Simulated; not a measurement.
```yaml
crystal:
  lattice:
    - [5.35247, 0.00017, 0.00437]
    - [7.08444, 10.17193, 0.32259]
    - [-0.64809, 2.17540, 27.94286]
  atoms:
    - { symbol: Hf, position: [0.33824, 0.34373, 0.07390] }
    - { symbol: Hf, position: [0.93097, 0.85490, 0.04929] }
    - { symbol: Hf, position: [0.03986, 0.12936, 0.04786] }
    - { symbol: Hf, position: [0.76943, 0.61573, 0.04082] }
    - { symbol: Hf, position: [0.71873, 0.05963, 0.14577] }
    - { symbol: Hf, position: [0.24458, 0.60956, 0.15130] }
    - { symbol: Hf, position: [0.88922, 0.32201, 0.14186] }
    - { symbol: Hf, position: [0.46519, 0.82838, 0.13509] }
    - { symbol: O, position: [0.41778, 0.44145, 0.12004] }
    - { symbol: O, position: [0.05583, 0.96890, 0.08155] }
    - { symbol: O, position: [0.17526, 0.98432, 0.17320] }
    - { symbol: O, position: [0.71649, 0.48834, 0.17647] }
    - { symbol: O, position: [0.45259, 0.98790, 0.02434] }
    - { symbol: O, position: [0.24893, 0.49515, 0.02502] }
    - { symbol: O, position: [0.87975, 0.45353, 0.08320] }
    - { symbol: O, position: [0.67772, 0.92584, 0.11712] }
    - { symbol: O, position: [0.76986, 0.20427, 0.10709] }
    - { symbol: O, position: [0.36064, 0.71193, 0.10032] }
    - { symbol: O, position: [0.25342, 0.19673, 0.09147] }
    - { symbol: O, position: [0.87042, 0.70955, 0.08856] }
    - { symbol: Hf, position: [0.47632, 0.29160, 0.24522] }
    - { symbol: Hf, position: [0.98799, 0.78599, 0.24792] }
    - { symbol: Hf, position: [0.27194, 0.06820, 0.23091] }
    - { symbol: Hf, position: [0.78702, 0.57055, 0.23092] }
    - { symbol: Hf, position: [0.83421, 0.03933, 0.34063] }
    - { symbol: Hf, position: [0.33544, 0.53145, 0.33987] }
    - { symbol: Hf, position: [0.02416, 0.26209, 0.32346] }
    - { symbol: Hf, position: [0.51112, 0.76758, 0.32428] }
    - { symbol: O, position: [0.54488, 0.37037, 0.30120] }
    - { symbol: O, position: [0.03081, 0.87523, 0.30219] }
    - { symbol: O, position: [0.31263, 0.92974, 0.36177] }
    - { symbol: O, position: [0.80786, 0.41807, 0.36520] }
    - { symbol: O, position: [0.72396, 0.97015, 0.20919] }
    - { symbol: O, position: [0.23612, 0.47792, 0.20915] }
    - { symbol: O, position: [0.02077, 0.38559, 0.26994] }
    - { symbol: O, position: [0.51396, 0.88121, 0.26727] }
    - { symbol: O, position: [0.82501, 0.22867, 0.19986] }
    - { symbol: O, position: [0.31654, 0.72709, 0.19487] }
    - { symbol: O, position: [0.95554, 0.13419, 0.28674] }
    - { symbol: O, position: [0.45344, 0.63691, 0.28468] }
    - { symbol: O, position: [0.44616, 0.13877, 0.28435] }
    - { symbol: O, position: [0.95251, 0.63963, 0.28615] }
    - { symbol: O, position: [0.32800, 0.21193, 0.18340] }
    - { symbol: O, position: [0.82515, 0.71749, 0.18741] }
    - { symbol: Hf, position: [0.57781, 0.23137, 0.43826] }
    - { symbol: Hf, position: [0.06219, 0.73357, 0.42984] }
    - { symbol: Hf, position: [0.37958, 0.01601, 0.41983] }
    - { symbol: Hf, position: [0.87539, 0.50760, 0.41635] }
    - { symbol: Hf, position: [0.00959, 0.95814, 0.52767] }
    - { symbol: Hf, position: [0.39384, 0.50346, 0.52397] }
    - { symbol: Hf, position: [0.10755, 0.21535, 0.51802] }
    - { symbol: Hf, position: [0.63396, 0.69793, 0.50626] }
    - { symbol: O, position: [0.64348, 0.32887, 0.48459] }
    - { symbol: O, position: [0.12526, 0.80569, 0.49153] }
    - { symbol: O, position: [0.47556, 0.85851, 0.54234] }
    - { symbol: O, position: [0.79066, 0.35859, 0.56205] }
    - { symbol: O, position: [0.83075, 0.91873, 0.39526] }
    - { symbol: O, position: [0.31739, 0.41022, 0.39289] }
    - { symbol: O, position: [0.12820, 0.33270, 0.46586] }
    - { symbol: O, position: [0.60201, 0.82575, 0.44970] }
    - { symbol: O, position: [0.91188, 0.15631, 0.38611] }
    - { symbol: O, position: [0.40061, 0.66041, 0.37883] }
    - { symbol: O, position: [0.06040, 0.08421, 0.48090] }
    - { symbol: O, position: [0.53332, 0.57934, 0.46774] }
    - { symbol: O, position: [0.56218, 0.07864, 0.47454] }
    - { symbol: O, position: [0.03457, 0.58378, 0.46828] }
    - { symbol: O, position: [0.40190, 0.16306, 0.37645] }
    - { symbol: O, position: [0.90226, 0.65866, 0.37564] }
    - { symbol: Mg, position: [0.21455, 0.22799, 0.65594] }
    - { symbol: Mg, position: [0.27332, 0.45419, 0.66295] }
    - { symbol: Mg, position: [0.19410, 0.73526, 0.65759] }
    - { symbol: Mg, position: [0.18398, 0.98118, 0.65491] }
    - { symbol: Mg, position: [0.70199, 0.24077, 0.60665] }
    - { symbol: Mg, position: [0.82946, 0.48803, 0.59614] }
    - { symbol: Mg, position: [0.61971, 0.75509, 0.60556] }
    - { symbol: Mg, position: [0.63720, 0.00606, 0.60771] }
    - { symbol: Mg, position: [0.26913, 0.94111, 0.76373] }
    - { symbol: Mg, position: [0.27161, 0.19214, 0.76485] }
    - { symbol: Mg, position: [0.27659, 0.43924, 0.76642] }
    - { symbol: Mg, position: [0.27019, 0.69200, 0.76399] }
    - { symbol: Mg, position: [0.73163, 0.96061, 0.71234] }
    - { symbol: Mg, position: [0.75398, 0.20416, 0.71323] }
    - { symbol: Mg, position: [0.75726, 0.45712, 0.71010] }
    - { symbol: Mg, position: [0.74031, 0.70756, 0.71016] }
    - { symbol: Mg, position: [0.31655, 0.65971, 0.87146] }
    - { symbol: Mg, position: [0.32519, 0.90943, 0.87019] }
    - { symbol: Mg, position: [0.33349, 0.15932, 0.87092] }
    - { symbol: Mg, position: [0.32931, 0.40981, 0.87189] }
    - { symbol: Mg, position: [0.79437, 0.67547, 0.81790] }
    - { symbol: Mg, position: [0.79873, 0.92546, 0.81823] }
    - { symbol: Mg, position: [0.80255, 0.17542, 0.81897] }
    - { symbol: Mg, position: [0.80159, 0.42462, 0.81917] }
    - { symbol: Mg, position: [0.45047, 0.36195, 0.97605] }
    - { symbol: Mg, position: [0.31332, 0.62703, 0.97853] }
    - { symbol: Mg, position: [0.36885, 0.88098, 0.97705] }
    - { symbol: Mg, position: [0.43635, 0.12159, 0.97520] }
    - { symbol: Mg, position: [0.86858, 0.39557, 0.92871] }
    - { symbol: Mg, position: [0.81483, 0.64653, 0.92556] }
    - { symbol: Mg, position: [0.85589, 0.89255, 0.92519] }
    - { symbol: Mg, position: [0.88611, 0.13724, 0.92506] }
    - { symbol: O, position: [0.25862, 0.35506, 0.61327] }
    - { symbol: O, position: [0.99103, 0.60267, 0.56063] }
    - { symbol: O, position: [0.11291, 0.87578, 0.60418] }
    - { symbol: O, position: [0.17469, 0.11288, 0.60189] }
    - { symbol: O, position: [0.71080, 0.09704, 0.66072] }
    - { symbol: O, position: [0.74327, 0.34115, 0.66323] }
    - { symbol: O, position: [0.71563, 0.60341, 0.65541] }
    - { symbol: O, position: [0.69589, 0.84800, 0.65497] }
    - { symbol: O, position: [0.24573, 0.07984, 0.71126] }
    - { symbol: O, position: [0.25144, 0.33289, 0.71505] }
    - { symbol: O, position: [0.24325, 0.58609, 0.70710] }
    - { symbol: O, position: [0.23492, 0.83324, 0.71020] }
    - { symbol: O, position: [0.77030, 0.81536, 0.76384] }
    - { symbol: O, position: [0.77245, 0.06570, 0.76584] }
    - { symbol: O, position: [0.77426, 0.31658, 0.76697] }
    - { symbol: O, position: [0.77077, 0.56741, 0.76404] }
    - { symbol: O, position: [0.29594, 0.80028, 0.81667] }
    - { symbol: O, position: [0.30164, 0.05004, 0.81768] }
    - { symbol: O, position: [0.30206, 0.30097, 0.81967] }
    - { symbol: O, position: [0.29587, 0.55113, 0.81742] }
    - { symbol: O, position: [0.82115, 0.53391, 0.87201] }
    - { symbol: O, position: [0.82196, 0.78289, 0.87212] }
    - { symbol: O, position: [0.82772, 0.03646, 0.87180] }
    - { symbol: O, position: [0.83606, 0.28436, 0.87366] }
    - { symbol: O, position: [0.33807, 0.51649, 0.92474] }
    - { symbol: O, position: [0.33014, 0.77579, 0.92103] }
    - { symbol: O, position: [0.36594, 0.01703, 0.92298] }
    - { symbol: O, position: [0.37456, 0.26771, 0.92587] }
    - { symbol: O, position: [0.94469, 0.23678, 0.97953] }
    - { symbol: O, position: [0.77211, 0.53190, 0.97762] }
    - { symbol: O, position: [0.84859, 0.75574, 0.98430] }
    - { symbol: O, position: [0.90341, 0.99220, 0.97996] }
```

The first 68 atoms are the substrate (HfO2-m), the rest the film (MgO-rs).

Computed with PBE (plane waves to 420 eV, PAW). Scalar-relativistic, without spin–orbit coupling; PBE gaps are too small against experiment. Its k-point mesh 5×3×1, Fermi–Dirac width 0.05 eV.

Task: Describe the close contacts between atoms across the relaxed interfaces.

Result: A periodic stack without vacuum, rock-salt MgO (1 1 0) on monoclinic HfO2 (0 1 0) (film strained to the substrate, started from cuts of the bulks and a machine-learned relaxation; slabs Hf24O44, which is four O short of HfO2 and so a reduced oxide, and Mg32O32, which is on its formula): substrate slab Hf24O44, film Mg32O32, surface cells [[0, -1], [2, -1]] and [[1, 1], [0, 4]], film strained by +2.7 and +3.7 %, outermost planes O/O and MgO/MgO as cut, which need not be the usual terminations and can put a slab off its formula.
- interface area: 54.5 Å²
- period: 27.86 Å
- heights between the nearest atoms of the two slabs at the two interfaces: -0.04 and 1.12 Å
- Hf–Mg contacts across the interfaces within 1.22 times the sum of covalent radii: 28, mean 3.33 Å
- Hf–O contacts across the interfaces within 1.22 times the sum of covalent radii: 9, mean 2.28 Å
- Mg–O contacts across the interfaces within 1.22 times the sum of covalent radii: 7, mean 2.08 Å
- spin-polarised check at this geometry: falls back to no moment
